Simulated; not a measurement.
**BeS: energy against strain**

BeS (zinc blende, F-43m, 14.492 Å³/atom at rest, cube axes along x, y and z) under a strain ε along a cube axis (axis z), the other axes held. PBE in a plane-wave DFT program (PAW, default set), 420 eV, 12×12×12 Γ-centred mesh, Fermi-Dirac smearing 0.05 eV; ions are relaxed within the symmetry of each cell.

Here s stands for strain and y for E less E0.

```
strain (%)  E less E0 (meV/atom)
----------  --------------------
-1.50                       1.62
-1.00                       0.71
-0.50                       0.18
0.00                        0.00
0.50                        0.18
1.00                        0.71
1.50                        1.59
3.00                           ?
```

Fit y of the 7 rows that show it with a parabola. Least squares gives y = 0.000 - 0.0064·s + 0.7129·s². Residuals (row less fit): 0.006, -0.009, -0.001, 0.000, 0.005, 0.003, -0.004; standard error 0.007 (degrees of freedom: 4). Twice the quadratic coefficient over the volume, 2 × 0.7129 meV × 10⁴ × 0.1602 / 14.492 Å³, is the elastic constant C11 = 158 ± 0.7 GPa.

**Question.** What does the fit predict for y at s = 3.00, and how far is the calculated value from it?

**Answer.** y = 0.000 - 0.0064 × 3.0 + 0.7129 × 3.0² = 6.397 meV/atom. The calculation gives 6.27 meV/atom, 0.127 meV/atom below the prediction (2.0 % of the range of y in the table). The row lies outside the fitted rows, so this is an extrapolation. From the scatter of the fitted rows alone, a prediction at this place has a standard error of 0.026 meV/atom, so the miss is 4.9 times that.

One order more, fitted to all 13 runs of the series, follows each within 0.01, so the miss is the next term of a smooth law. Rows are the converged runs of the series near zero and its far end; series whose fitted rows scatter by over a few per cent of the range, as at a crossing or softening among them, aren't shown in this form. Most that stay on the fit to the last digits aren't either.
